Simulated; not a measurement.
## TiB2, response to strain

Base system: TiB$_{2}$ (space group P6/mmm, No. 191; a = 3.0174 Å, c = 3.1851 Å). Axes: x lies along a and z along c of the hexagonal cell.

Strains are applied to the cell and any free atomic positions relax.

The values are results of an electronic-structure code, PBEsol, PAW, cutoff 420 eV, no spin-orbit coupling, not measurements.

Candidates:
(a) tensor shear ε_xz = +1.71 %
(b) tensor shear ε_xz = +0.29 %
(c) tensor shear ε_xz = +0.57 %
(d) tensor shear ε_xz = +1.14 %
(e) tensor shear ε_xz = +2.00 %

Notes on the quantities. energy relative to the base: free energy F.

Question: Order them by energy relative to the base, highest first.

Answer: (e) tensor shear ε_xz = +2.00 % (+12 meV/atom), (a) tensor shear ε_xz = +1.71 % (+8.4 meV/atom), (d) tensor shear ε_xz = +1.14 % (+3.8 meV/atom), (c) tensor shear ε_xz = +0.57 % (+0.9 meV/atom), (b) tensor shear ε_xz = +0.29 % (+0.2 meV/atom)

A case with no gap was solved on a k-mesh chosen for an insulator, which is coarse for it. Without a gap, meshes like the base's 13×13×10 leave anisotropic stresses uncertain by several tenths of a GPa, and small strain energies with them. No phonon test of stability was made. All final runs are without spin polarisation.
